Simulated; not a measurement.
System: cubic perovskite PbTiO₃ (cubic high-temperature phase). Method: PBEsol (PAW).

Settings: plane-wave cutoff 560 eV, 6×6×6 k mesh, perturbation theory, no spin polarisation, scalar-relativistic PAW data made under PBE.

Computed at the level's own relaxed cell.

```cif
data_O3PbTi
_chemical_formula_sum 'Ti1 Pb1 O3'
_space_group_name_H-M_alt 'Pm-3m'
_space_group_IT_number 221
_space_group_name_Hall '-P 4 2 3'
_cell_length_a 3.91937
_cell_length_b 3.91937
_cell_length_c 3.91937
_cell_angle_alpha 90.000
_cell_angle_beta 90.000
_cell_angle_gamma 90.000
loop_
_atom_site_label
_atom_site_type_symbol
_atom_site_symmetry_multiplicity
_atom_site_Wyckoff_symbol
_atom_site_fract_x
_atom_site_fract_y
_atom_site_fract_z
_atom_site_occupancy
Ti1 Ti 1 b 0.50000 0.50000 0.50000 1
Pb1 Pb 1 a 0.00000 0.00000 0.00000 1
O1 O 3 c 0.00000 0.50000 0.50000 1
```

Harmonic phonon frequencies (cm⁻¹; i marks an imaginary mode; at Γ without the LO shift):

```
q point                                               frequencies
-------  --------------------------------------------------------
Γ        158i 158i 158i 0 0 0 104 104 104 227 227 227 484 484 484
X         36 36 42 42 106 159 159 263 266 281 281 457 457 493 698
M         35i 31 31 44 73 226 226 301 301 410 413 413 432 470 762
R        70i 70i 70i 57 57 57 369 369 369 394 394 394 439 439 797
```

Imaginary modes appear, so the structure is dynamically unstable at this level.

Note: the relaxation could not lower the start's symmetry, so the cell can be a saddle point above a distorted one; the run finds an imaginary mode (158i cm⁻¹), so the cell is a saddle point at this level.
